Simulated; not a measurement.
## TlBiS2: stress against strain

TlBiS2 (R-3m, 27.856 Å³/atom and stress up to 0.01 GPa in the relaxed cell, c along z) under a strain ε along c (axis z), the other axes held. PBE in a plane-wave DFT program (PAW, default set), 420 eV, 9×9×9 Γ-centred mesh, Fermi-Dirac smearing 0.05 eV; ions are relaxed, or left where forces stay under 0.02 eV/Å, within the symmetry of each cell. Stress is positive for a compressed cell.

Here s stands for strain and y for stress zz.

```csv
strain (%),stress zz (GPa)
-1.20,0.71
-0.60,0.36
0.00,0.01
0.60,-0.33
1.20,-0.66
3.00,?
```

Problem. Using a straight line, estimate the missing y at s = 3.00 from the other rows, showing the fit.

Solution. Means: s 0, y 0.018. About the means, the sum of products is -2.0580 and the sum of squares of s is 3.6000; the slope is their ratio. Least squares gives y = 0.018 - 0.5717·s. Residuals (row less fit): 0.006, -0.001, -0.008, -0.005, 0.008; standard error 0.008 (degrees of freedom: 3). The slope gives the elastic constant C33 = 57.2 ± 0.4 GPa (± standard error of the fit, which holds the terms cut off). At the withheld row, y = 0.018 - 0.5717 × 3.0 = -1.697 GPa. The calculation gives -1.63 GPa, 0.067 GPa above the prediction (2.9 % of the range of y in the table). The row lies outside the fitted rows, so this is an extrapolation. From the scatter of the fitted rows alone, a prediction at this place has a standard error of 0.015 GPa, so the miss is 4.5 times that.

A polynomial of degree 2 through the 10 other runs of the series gives -1.63 there, so most of the miss is curvature that the fit leaves out. The start is a measured cell from the literature; how it stands against other phases or cation orders wasn't checked. Spin-orbit coupling is left out, which can shift these values for the heavy elements here. Rows are the converged runs of the series near zero and its far end, less any whose ions stayed unrelaxed beside relaxed ones; series whose fitted rows scatter by over a few per cent of the range, as at a crossing or softening among them, aren't shown in this form. Most that stay on the fit to the last digits aren't either.
